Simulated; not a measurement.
Ni(OH)$_{2}$ (space group P-3m1, No. 164; ferromagnetic; a cell from a computed database, its experimental status unchecked; layered)

Space group P-3m1 (No. 164); a = b = 3.175 Å, c = 4.677 Å, α = β = 90.00°, γ = 120.00°

| atom | site | symmetry | x | y | z |
|---|---|---|---|---|---|
| Ni | 1a | -3m. | 0.0000 | 0.0000 | 0.0000 |
| H | 2d | 3m. | 0.6667 | 0.3333 | 0.4212 |
| O | 2d | 3m. | 0.6667 | 0.3333 | 0.2132 |

All numbers come from an electronic-structure code, PBE, PAW, cutoff 420 eV, no spin-orbit coupling, earlier PAW set. k-mesh 12×12×7 (Γ-centred); smearing 0.05 eV (Fermi–Dirac).

| Item | Result |
|---|---|
| Volume per atom | 8.17 Å³ |
| Density | 3.77 g/cm³ |
| Band gap | 1.20 eV, indirect, A → k = (0, 1/3, -0.286) in the run's primitive reciprocal basis |
| Magnetic state | ferromagnetic |
| Total energy | -1401.109 eV/atom (σ→0; compares only within this code and set-up) |

Whether these cells are dynamically stable was not tested. No Hubbard U is applied and the magnetic state is the run's own (Ni(OH)2 ferromagnetic); other magnetic orders, which need larger cells, were not tried and can change the gap. A gap here joins edges of opposite spin (a spin-flip gap). No dispersion term is included, though the crystal is made of layers, chains or molecules, so its spacings can come out too wide.
